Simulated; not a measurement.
```
CELL_PARAMETERS angstrom
      5.46286     0.00000     0.00000
     -2.73143     4.73097     0.00000
      0.00000     0.00000    31.70000
ATOMIC_POSITIONS crystal
  S  0.33333 0.00000 0.28724
  S  0.66667 0.66667 0.28724
  S  0.00000 0.33333 0.28724
  Mo 0.33333 0.33333 0.33651
  Mo 0.66667 0.00000 0.33651
  Mo 0.00000 0.66667 0.33651
  S  0.33333 0.00000 0.38724
  S  0.66667 0.66667 0.38724
  S  0.00000 0.33333 0.38724
  Zr 0.66667 0.66667 0.46987
  Zr 0.00000 0.33333 0.46987
  Zr 0.33333 0.00000 0.46987
  Zr 0.66667 0.33333 0.55134
  Zr 0.00000 0.00000 0.55134
  Zr 0.33333 0.66667 0.55134
  Zr 0.66667 0.66667 0.63452
  Zr 0.00000 0.33333 0.63452
  Zr 0.33333 0.00000 0.63452
  Zr 0.66667 0.33333 0.71247
  Zr 0.00000 0.00000 0.71247
  Zr 0.33333 0.66667 0.71247
```

Level of theory: PBE+D3(BJ) (plane waves to 420 eV, PAW). Scalar-relativistic, without spin–orbit coupling; the runs are not spin-polarised. Its k-point mesh 9×9×1, Fermi–Dirac width 0.05 eV. A dipole correction is on.

Q: Name the layers and their stacking, and give its binding and band alignment.

A: Zr-slab (√3×√3) on MoS2 (√3×√3), started at parallel, shifted by (1/3,2/3) (MoS2 trigonal-prismatic (1H); layers strained to one cell); relaxed from a spacing of 2.9 Å with the lowest Zr atoms held by symmetry right above S atoms, so it may be a saddle against sliding, and another start can end elsewhere.
The step of the vacuum level across the stack (top less bottom) is -0.55 eV. The in-plane strain of Zr-slab against the same thin slab relaxed alone comes out as +0.1 %. The interaction energy of the frozen layers is -128.9 meV/Å² and the interaction energy without the D3 term at this geometry is -72.3 meV/Å². The work functions of the lower and upper faces is 4.81 and 4.26 eV, the estimate of the barrier from a rigid shift of the sheet's edges is withheld, since binding this strong or this close can mix the sheet's bands with the metal's and the work function of the free Zr-slab face comes out as 4.24 eV. The electron barrier by the Schottky–Mott rule, from the layers frozen as in the stack is 0.16 eV.
